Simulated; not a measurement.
Start from PbS in the rock salt structure (space group Fm-3m, No. 225; a = 5.903 Å). Axes: x, y, z lie along the cube axes.

It is then changed as follows: tensile biaxial strain of 0.99 % in the plane normal to [110], as in epitaxy on a mismatched substrate; the out-of-plane cell vector and the atoms relax.

Levels (PAW): PBEsol (420 eV, scalar-relativistic without spin-orbit coupling); PBEsol+SOC (420 eV, with spin-orbit coupling).

The geometry is relaxed with PBEsol.

```
Item                           Result
--------------------------  ---------
PBEsol band gap               0.16 eV
PBEsol smallest direct gap    0.23 eV
PBEsol pressure             -0.71 GPa
```

**Question.** What does PBEsol+SOC give at this geometry for the band gap, smallest direct gap and pressure?

**Answer.** The band gap falls by 0.04 eV (0.16 eV → 0.12 eV); the smallest direct gap drops by 0.04 eV, from 0.23 eV to 0.19 eV; the pressure becomes more negative by 0.455 GPa, from -0.71 GPa to -1.16 GPa.

A biaxial case was relaxed in a doubled cell and then solved in the primitive one. Single points use the geometry relaxed with PBEsol. Differences between runs with and without spin-orbit coupling are approximate. Spin-orbit coupling, missing from the scalar runs, can matter with Pb. Whether these cells are dynamically stable was not tested. A zero or small gap of PbS can be the functional's error rather than a property of the material. With spin-orbit coupling, PBEsol can also swap the order of the band edges near L. The gap is then an inverted one, and the small change in its size understates how far the levels moved. The order of the edges was not checked here.
